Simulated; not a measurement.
Input and output of a zone-centre phonon calculation for PbS (P-6m2, 2 atoms in the cell).

Level of theory: LDA (PW92), default PAW files made with PBE (plane waves).

```yaml
crystal:
  lattice:
    - [4.10197, 0.00000, 0.00000]
    - [-2.05098, 3.55241, 0.00000]
    - [0.00000, 0.00000, 3.79954]
  atoms:
    - { symbol: Pb, position: [0.00000, 0.00000, 0.00000] }
    - { symbol: S, position: [0.66667, 0.33333, 0.50000] }
```

Reference input (self-consistent single point, DFT, LDA (PW92), plane waves, default PAW files made with PBE): basis.ecutwfc = 30.9 Ry; kpoints.mp_grid.grid = 9 9 9; hamiltonian.xc = lda; hamiltonian.pseudopotentials = {kind: paw} (the program's default PAW files); scf.occupations.method = gaussian; scf.occupations.width = 0.0073 Ry. This run's input differs from it in these lines:

Input:
```diff
@@ -10,3 +10,3 @@
 basis:
-  ecutwfc: 30.9 Ry
+  ecutwfc: 21.7 Ry
 kpoints:
@@ -18,6 +18,4 @@
   occupations: { method: gaussian, width: 0.0073 Ry }
-output:
-  forces: true
-  eigenvalues: true
-  stress: true
+phonons:
+  method: dfpt
```

Output (repeated stretches shortened):

```
SCF iter   1: F=—  HF=-12472.561364 eV  |F-HF|=—  |Δ(HF+E_count)|=         —  Δρ=6.82e-3  dr2=3.00e-2  ethr=1.77e-3  ⟨swp⟩=5.7  Hψ=10052  notcnv=0
all-band conjugate gradients solve this SCF's bands
preconditioner: auto → none
SCF iter   2: F=—  HF=-12472.551060 eV  |F-HF|=—  |Δ(HF+E_count)|=   1.03e-2  Δρ=2.97e-3  dr2=7.93e-3  ethr=1.50e-4  ⟨swp⟩=1.1  Hψ=2790  notcnv=0
SCF iter   3: F=—  HF=-12472.548892 eV  |F-HF|=—  |Δ(HF+E_count)|=   2.17e-3  Δρ=4.00e-4  dr2=5.07e-5  ethr=3.97e-5  ⟨swp⟩=1.9  Hψ=1990  notcnv=0
SCF iter   4: F=—  HF=-12472.548887 eV  |F-HF|=—  |Δ(HF+E_count)|=   5.09e-6  Δρ=8.99e-5  dr2=2.69e-6  ethr=2.54e-7  ⟨swp⟩=2.6  Hψ=2867  notcnv=0
SCF iter   5: F=—  HF=-12472.548888 eV  |F-HF|=—  |Δ(HF+E_count)|=   4.27e-7  Δρ=8.76e-6  dr2=2.63e-8  ethr=1.35e-8  ⟨swp⟩=1.6  Hψ=2126  notcnv=0
SCF iter   6: F=—  HF=-12472.548888 eV  |F-HF|=—  |Δ(HF+E_count)|=   9.50e-8  Δρ=7.10e-7  dr2=2.00e-10  ethr=1.32e-10  ⟨swp⟩=2.2  Hψ=2496  notcnv=0
SCF iter   7: F=-12472.548888 eV  HF=-12472.548888 eV  |F-HF|=0.00e0  |Δ(HF+E_count)|=  7.82e-11  Δρ=1.11e-7  dr2=7.62e-12  ethr=1.00e-12  ⟨swp⟩=6.4  Hψ=8469  notcnv=0
SCF 1 converged in 7 iterations: F = -12472.548888 eV  dr2 = 7.62e-12
DFPT response loops at Γ: preconditioner auto → Kerker (q_TF=auto, 2.302 Å⁻¹) (partly filled bands, converged f_vac=0.001) …
Free energy (F): -12472.548888 eV
Internal energy: -12472.548304 eV  (E = F + TS)
E sigma→0 (E₀):  -12472.548596 eV
Entropy (-TS):   -0.000584 eV (-0.292 meV/atom)
Fermi energy:    7.040574 eV
--- Phonons (Γ-DFPT): 4 representative perturbations + reference, on 125 of 729 k-points (Σ response iterations 12) ---
  k mesh reduced under 4 symmetry operations, with k and −k counted as one. Each operation leaves every solved displacement unchanged or reverses it
  ASR residual: 9.052e-5 → 0.000e0 eV/Å²; symmetrization residual: 7.758e-6 eV/Å²
  ASR residual per site (eV/Å²): 2.43e-5 9.05e-5
  Γ frequencies (cm⁻¹): -126.88 0.00 0.00 0.00 115.37 115.37
  non-analytic LO–TO correction: not included (Born effective charges unavailable; polar crystals: no LO–TO splitting at Γ)
```

The run converged in 7 iterations. 

Summary of the result:
Free energy E − TS (on the zero of these files): -12472.5489 eV
Fermi level (on the code's own zero): 7.04 eV
Zone-centre frequencies (cm⁻¹; negative means imaginary): -127, 0, 0, 0, 115, 115

This is a hypothetical tungsten-carbide-type cell, not the rock-salt structure of real PbS (galena), and the imaginary mode marks it as a saddle point in this run. The starting cell comes from a database of computed structures, without a prior relaxation at this level. Its lattice was rescaled by up to half a per cent. The cutoff lies below the one recommended for these files.
